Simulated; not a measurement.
**Formation energies alloys and ordered compounds: r2SCAN from PBE**

Each is the energy of the compound less that of its elements in their usual solids (graphite, black P, α-B, solid Br, I and Hg) or diatomic gases, per atom. Values in eV/atom. Rows that turn metallic or change their spin order or moment between the two levels are left out.

Plane-wave PAW calculations with the program, its PAW set soft_1, cutoff 420 eV, 500 eV for r2SCAN. The structures are at rest with PBE; other levels are single points on them. Neutral cells; Fermi-Dirac smearing of at most 0.10 eV in the solids, energies taken to zero width. The lattices are those relaxed with PBE, so at other levels the solids can be strained, which adds to the spread. A dispersion term (D3(BJ), or D4 for r2SCAN) was computed beside these levels and is taken off wherever the name lacks it. Space groups of crystals are read within 0.01 Å. No zero-point or thermal terms. The runs are scalar-relativistic, without spin-orbit coupling. † marks rows with a model cell or a structure that isn't matched here to a measured phase.
- A relaxation starts from a structure prepared with the learned potential CHGNet (row 2; row 3; row 7).
- A relaxation runs on a coarser mesh than the energies (row 2; row 3; row 7).

```csv
system,spin state with PBE,PBE,r2SCAN
1. AlRu (CsCl type),solids without spin,-0.64,-0.72
2. Zn11Pd2 (I-43m) †,solids without spin,-0.24,-0.26
3. Zn4Cu (P2₁/m) †,solids without spin,-0.05,-0.07
4. Al2Au (Fm-3m),solids without spin,-0.44,-0.48
5. ZnAu (CsCl type),solids without spin,-0.21,-0.22
6. AgAu (P4/mmm) †,solids without spin,-0.06,-0.08
7. Al24ReW (Pm-3) †,solids without spin,-0.10,…
8. TiAl3 (I4/mmm),solids without spin,-0.40,-0.44
```

Problem. Use a least-squares line through the complete rows, the r2SCAN value on the PBE value, to estimate the missing value.

Solution. With x = the PBE value and y = the r2SCAN value, the seven complete rows give Σx = -2.04, Σy = -2.27, Σx² = 0.8710, Σxy = 0.9649. The slope is b = (nΣxy − ΣxΣy)/(nΣx² − (Σx)²) = 1.097 and the intercept a = (Σy − bΣx)/n = -0.005 eV/atom. The fitted rows themselves scatter about the line by 0.01 eV/atom (root mean square; median size 0.01), most for row 5 (0.02). For row 7, x = -0.10 gives y = -0.005 + (1.097) × (-0.10) = -0.11 eV/atom. The run itself gives -0.11 eV/atom, so the line misses by 0.00 eV/atom.
